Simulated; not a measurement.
Band offset of AlAs/GaAs (001) on AlAs by the potential line-up, from a (001) superlattice of 4 double layers of AlAs and 8 of GaAs (both in the zinc blende type), in-plane lattice that of AlAs; the cell holds Al4As12Ga8. Offsets are the edge of GaAs less that of AlAs.

Levels used, each named beside its values: PBE (plane waves to 420 eV, PAW); HSE06 (plane waves to 420 eV, PAW). Geometries and values that name no level are of the first. Spin–orbit coupling is left out; PBE gaps are too small against experiment. Its k-point mesh 8×8×1, Fermi–Dirac width 0.01 eV. HSE06 ran on meshes of its own (5×5×4); its edges and gaps are taken over the mesh and over extra points off it, mostly where PBE has its edges.

```json
[
 {"quantity (eV)": "valence edge over the bulk's mean potential (HSE06)", "AlAs": "0.611", "GaAs": "1.219"},
 {"quantity (eV)": "conduction edge over the same (HSE06)", "AlAs": "2.743", "GaAs": "2.251"}
]
```

In the superlattice the mean electrostatic potential energy in GaAs lies -0.110 eV against that in AlAs (PBE).

Task: Work out the offsets and the type of alignment.

Result: Valence: 1.219 − (0.611) + (-0.110) = +0.50 eV. Conduction: 2.251 − (2.743) + (-0.110) = -0.60 eV. The junction is type I (straddling).
